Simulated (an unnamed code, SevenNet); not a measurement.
How the lattice constant a of AlN (model structure, started from the GeS type, Fm-3m, No. 225, 8 atoms in the cell; like a known high-pressure phase) moves with the method

No measured value is used here.

```json
[
 {"level (code)": "SevenNet-0", "value (Å)": "4.064"},
 {"level (code)": "SevenNet-l3i5", "value (Å)": "4.064"},
 {"level (code)": "LDA (unnamed code)", "value (Å)": "…"},
 {"level (code)": "PBE (unnamed code)", "value (Å)": "4.071"},
 {"level (code)": "PBEsol (unnamed code)", "value (Å)": "4.045"},
 {"level (code)": "PBE-D3(BJ) (unnamed code)", "value (Å)": "4.035"},
 {"level (code)": "r²SCAN (unnamed code)", "value (Å)": "…"},
 {"level (code)": "r²SCAN+rVV10 (unnamed code)", "value (Å)": "4.033"}
]
```

Q: What belongs in the gaps?

A: 
- LDA (unnamed code), value (Å): 4.011
- r²SCAN (unnamed code), value (Å): 4.038

Cutoffs differ between the levels. The unnamed code's density-functional and Hartree–Fock values are scalar-relativistic unless marked +SOC, with PAW data made under PBE.

Machine-learned potentials (SevenNet-0, SevenNet-l3i5) are trained on DFT data: a solid inside that data is no test of them.

A model structure was made by putting elements into a prototype or built by hand; it is no filed structure, need not be a known phase, and can be a saddle point held by its symmetry.
